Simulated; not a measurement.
# Several settings converged on a (100) slab of TiO2 (cut from a parent of space group no. 136; 12 atoms in the cell)

```yaml
crystal:
  lattice:
    - [4.57623, 0.00000, 0.00000]
    - [0.00000, 2.95112, 0.00000]
    - [0.00000, 0.00000, 22.64900]
  atoms:
    - { symbol: Ti, position: [0.00000, 0.00000, 0.44949] }
    - { symbol: Ti, position: [0.50000, 0.50000, 0.34846] }
    - { symbol: O, position: [0.30500, 0.00000, 0.30906] }
    - { symbol: O, position: [0.19500, 0.50000, 0.41009] }
    - { symbol: O, position: [0.80500, 0.50000, 0.48889] }
    - { symbol: O, position: [0.69500, 0.00000, 0.38786] }
    - { symbol: Ti, position: [0.00000, 0.00000, 0.65154] }
    - { symbol: Ti, position: [0.50000, 0.50000, 0.55051] }
    - { symbol: O, position: [0.30500, 0.00000, 0.51111] }
    - { symbol: O, position: [0.19500, 0.50000, 0.61214] }
    - { symbol: O, position: [0.80500, 0.50000, 0.69094] }
    - { symbol: O, position: [0.69500, 0.00000, 0.58991] }
```

Base method: PBE, PAW files (plane waves).

Base settings: basis.ecutwfc = 30.9 Ry; kpoints.mp_grid.grid = 4 7 1; hamiltonian.xc = pbe; hamiltonian.pseudopotentials = {kind: paw} (the program's default PAW files); scf.occupations.method = fermi_dirac; scf.occupations.width = 0.0037 Ry.

The count of work is k-points × plane waves × bands × iterations; it is no time. Core times come from one kind of shared machine, to one figure; runs under 30 s give none.

**The k-point mesh**

Only quantities that move along the ladder and can be compared are tabulated.

| kpoints.mp_grid.grid | free energy less the last step's (meV/atom) | largest difference of a force vector from the last step's (eV/Å) | gap on the mesh (eV) | count of work / last | core time / last (rough) |
|---|---|---|---|---|---|
| 2 2 1 | 67.17 | 0.640 | 2.230 | 0.043 | – |
| 2 3 1 | 6.72 | 0.079 | 2.324 | 0.043 | – |
| 3 4 1 | 2.16 | 0.039 | 2.337 | 0.064 | – |
| 4 5 1 | 0.26 | 0.009 | 2.330 | 0.096 | – |
| 4 6 1 | 0.08 | 0.003 | 2.318 | 0.13 | – |
| 4 7 1 | 0.01 | 0.001 | 2.315 | 0.13 | – |
| 5 7 1 | 0.03 | 0.001 | 2.315 | 0.14 | – |
| 5 8 1 | 0.01 | 0.000 | 2.316 | 0.16 | – |
| 6 10 1 | -0.01 | 0.000 | 2.320 | 0.26 | 0.3 |
| 7 11 1 | 0.00 | 0.000 | 2.321 | 0.27 | 0.3 |
| 9 13 1 | 0.00 | 0.000 | 2.316 | 0.37 | 0.4 |
| 10 15 1 | 0.00 | 0.000 | 2.316 | 0.51 | 0.5 |
| 12 18 1 | 0.00 | 0.000 | 2.317 | 0.75 | 0.8 |
| 14 21 1 | 0.00 | 0.000 | 2.315 | 1.0 | 1 |

Coarsest kpoints.mp_grid.grid that holds the forces within 0.01 eV/Å of the last step, with all finer ones: 4 5 1, at 0.096 of the last step's count of work; the step before is off by 0.039 eV/Å.

Coarsest kpoints.mp_grid.grid that holds the free energy within 2 meV/atom of the last step, with all finer ones: 4 5 1, at 0.096 of the last step's count of work; the step before is off by 2.2 meV/atom.

The gap on the mesh jumps up and down from mesh to mesh; it is no smooth measure of convergence.

**The depth of the slab**

On a (100) slab of TiO2 (cut from a parent of space group no. 136; 6 atoms in the cell), and deeper slabs.

Surface energy = (E_slab − N e_bulk)/2A, with e_bulk from the bulk crystal on its finest mesh (432 k-points); errors per atom of slab and bulk, whose meshes differ, grow with N. The bulk cell stands at 7.7 GPa at this level, so the slab is strained in the plane.

The mesh stays at the base's, so the ladder's end is converged at best in this setting alone.

Only quantities that move along the ladder and can be compared are tabulated.

```tsv
atoms	unrelaxed surface energy (J/m²)	gap on the mesh (eV)	count of work / last	core time / last (rough)
6	1.331	2.527	0.043	–
12	1.366	2.315	0.15	–
18	1.366	2.135	0.26	–
24	1.366	2.050	0.44	0.4
30	1.367	2.008	0.62	0.7
36	1.367	1.983	1.0	1
```

Smallest size that holds the gap on the mesh within 0.05 eV of the last step, with all finer ones: 30; the step before is off by 0.067 eV.

Smallest size that holds the unrelaxed surface energy within 0.02 J/m² of the last step, with all finer ones: 12, at 0.15 of the last step's count of work; the step before is off by 0.036 J/m².

On the base run: the starting cell has typed, rounded lattice constants, without a prior relaxation at this level. The slab is cut from that crystal, and its faces are unrelaxed. Its lattice was rescaled by up to half a per cent. Spin polarisation is off, though cut faces can carry moments; a gap of a slab can lie between surface states. In the base run, forces exceed 1 eV/Å.

Keys are those of the program.
